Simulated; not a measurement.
## Rock-salt LuN

Computed with PBE (plane waves, PAW).

Run with plane-wave cutoff 500 eV, scalar-relativistic PAW data made under PBE.

Cell: relaxed at this level.

| Quantity | Result |
|---|---|
| equilibrium volume per atom | 13.50 Å³/atom |
| lattice parameter a | 4.762 Å |

Spin–orbit coupling is not included.

The computed numbers hold no vibrational or temperature effects.

Cost on a shared machine: roughly 19 core-seconds.

The program is an electronic-structure code.
